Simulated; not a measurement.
Surface energy of faces of monoclinic HfO2 in PBE and in LDA, in the program (plane waves, PAW). Symmetric slabs relaxed with PBE from ideal cuts in 1x1 cells (the lowest computed cut and spin start of each face; real faces may reconstruct in larger cells); LDA values are single points on them, with the bulk at the same level. No spin-orbit coupling, no U.

| face | PBE (J/m²) | LDA (J/m²) |
|---|---|---|
| (001) (O ended outermost) | 2.14 | 2.44 |
| (010) | 2.39 | 2.78 |
| (10-1) | 1.32 | ? |
| (100) | 1.59 | 1.95 |
| (101) (2 Hf–O bonds broke) | 1.47 | 1.92 |
| (11-1) | 1.01 | 1.42 |
| (110) | 1.30 | 1.63 |
| (111) | 1.19 | 1.65 |

Fit a straight line y = a·x + b by least squares to the 7 complete rows (x: PBE (J/m²); y: LDA (J/m²)).

the means are x̄ = 1.5843 and ȳ = 1.9700; Σ(x − x̄)² = 1.5372 and Σ(x − x̄)(y − ȳ) = 1.4581, so a = 0.949 and b = ȳ − a·x̄ = 0.467. The largest residual is 0.070.

What does the line predict for the withheld row, (10-1), and what did the calculation give?

the line gives 1.72; the calculation gave 1.72, a miss of 0.00, of the size of the fitted rows' scatter and rounding.

The program is a quantum-chemistry and plane-wave code.
